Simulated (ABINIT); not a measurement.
Several settings converged on Sr (Fm-3m, 1 atom in the cell)

```yaml
crystal:
  lattice:
    - [0.00000, 3.03088, 3.03088]
    - [3.03088, 0.00000, 3.03088]
    - [3.03088, 3.03088, 0.00000]
  atoms:
    - { symbol: Sr, position: [0.00000, 0.00000, 0.00000] }
```

Base method: PBE, PAW (JTH v2.0 PBE PAW) (plane waves; ABINIT 10.0.3).

Base settings: pseudos = [Sr.GGA_PBE-JTH.xml]; ecut = 544 eV; pawecutdg = 1088 eV; pawxcdev = 0; occopt = 3; tsmear = 0.00367493 Ha; ngkpt = 6 6 6; nshiftk = 1; shiftk = 0 0 0; potentials = JTH v2.0 PBE PAW.

**The width of Fermi-Dirac smearing**

In this ladder: ngkpt = 10 10 10.

Narrow widths need finer meshes than wide ones, so the last steps can hold mesh noise.

Only quantities that move along the ladder and can be compared are tabulated; pressure is left out, as mesh noise can rule it at narrow widths, and forces are zero by symmetry.

| tsmear | free energy less the last step's (meV/atom) |
|---|---|
| 0.0367493 Ha | -1882.30 |
| 0.0183747 Ha | -511.99 |
| 0.0110248 Ha | -173.98 |
| 0.00734986 Ha | -64.58 |
| 0.00367493 Ha | 0.00 |

Widest tsmear that holds the free energy within 5 meV/atom: not settled: the last two steps still differ by 65 meV/atom, over half the tolerance, so the ladder does not show it.

**The width of Methfessel-Paxton smearing**

In this ladder: occopt = 6; ngkpt = 10 10 10.

Narrow widths need finer meshes than wide ones, so the last steps can hold mesh noise.

Only quantities that move along the ladder and can be compared are tabulated; pressure is left out, as mesh noise can rule it at narrow widths, and forces are zero by symmetry.

| tsmear | free energy less the last step's (meV/atom) |
|---|---|
| 0.0367493 Ha | 6.13 |
| 0.0183747 Ha | 0.13 |
| 0.0110248 Ha | -3.67 |
| 0.00734986 Ha | -3.44 |
| 0.00367493 Ha | -0.89 |
| 0.00183747 Ha | 0.00 |

Widest tsmear that holds the free energy within 5 meV/atom of the last step, with all finer ones: 0.0183747 Ha; the step before is off by 6.1 meV/atom.

Agreement between two neighbours doesn't show that the ladder has settled: 0.0110248 Ha and 0.00734986 Ha differ by 0.24 meV/atom in the free energy, yet lie 3.67 and 3.44 meV/atom below the last step, which may itself hold mesh noise.

On the base run: the starting cell has typed, rounded lattice constants, without a prior relaxation at this level. Its lattice was rescaled by up to half a per cent.

Left out of this page: 3 runs of the series outside the window shown, repeating another row's setting, or not comparable.
